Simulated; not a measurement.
The spacing of layers in a series of structures.

Cell A: a slab of Ru (hcp, P6₃/mmc) cut along (0001), 8 atoms, hexagonal cell of 2.72 Å (6.4 Å²), symmetry P-3m1, 14.9 Å thick under 16 Å of vacuum, in-plane vectors held at the crystal's; planes from bottom to top: Ru × 8; all atoms within 0.5 Å of the crystal's sites, so no reconstruction; spin state with PBE: run without spin, k-point mesh 20×20×1.
```
CELL_PARAMETERS angstrom
      2.72194     0.00000     0.00000
      1.36097     2.35727     0.00000
      0.00000     0.00000    31.08786
ATOMIC_POSITIONS crystal
  Ru 0.66667 0.66667 0.26054
  Ru 0.00000 0.00000 0.32692
  Ru 0.66667 0.66667 0.39623
  Ru 0.00000 0.00000 0.46550
  Ru 0.66667 0.66667 0.53450
  Ru 0.00000 0.00000 0.60377
  Ru 0.66667 0.66667 0.67308
  Ru 0.00000 0.00000 0.73946
```

Cell B: a slab of Ru (hcp, P6₃/mmc) cut along (0001), 12 atoms, hexagonal cell of 2.72 Å (6.4 Å²), symmetry P-3m1, 23.5 Å thick under 16 Å of vacuum, in-plane vectors held at the crystal's; planes from bottom to top: Ru × 12; all atoms within 0.5 Å of the crystal's sites, so no reconstruction; spin state with PBE: run without spin, k-point mesh 20×20×1.
```xyz
12
Lattice="2.7219 0.0000 0.0000 1.3610 2.3573 0.0000 0.0000 0.0000 39.7095" Properties=species:S:1:pos:R:3 pbc="T T T"
Ru     2.7219     1.5715     8.1187
Ru     0.0000     0.0000    10.1816
Ru     2.7219     1.5715    12.3334
Ru     0.0000     0.0000    14.4905
Ru     2.7219     1.5715    16.6354
Ru     0.0000     0.0000    18.7785
Ru     2.7219     1.5715    20.9310
Ru     0.0000     0.0000    23.0741
Ru     2.7219     1.5715    25.2190
Ru     0.0000     0.0000    27.3761
Ru     2.7219     1.5715    29.5278
Ru     0.0000     0.0000    31.5908
```

Computed with an electronic-structure code (plane waves, PAW), the program's default PAW set. Each column's cells are at rest at that level; cells on a host keep its relaxed lattice. No structure search was made; lower ones may exist. The meshes named are those of the closing points. For stacks the gap between the facing planes of neighbouring layers, for slabs the distance of the two top planes (atoms within 0.45 Å in height make one plane), for layered crystals the repeat.

Values (Å):

```json
[
 {"cell": "A", "PBE": "2.06 (like pair inside: 2.15)"},
 {"cell": "B", "PBE": "2.06 (like pair inside: 2.15)"}
]
```

With PBE the two cells have the same value to the two decimals shown.

The program is a code for electronic structure.
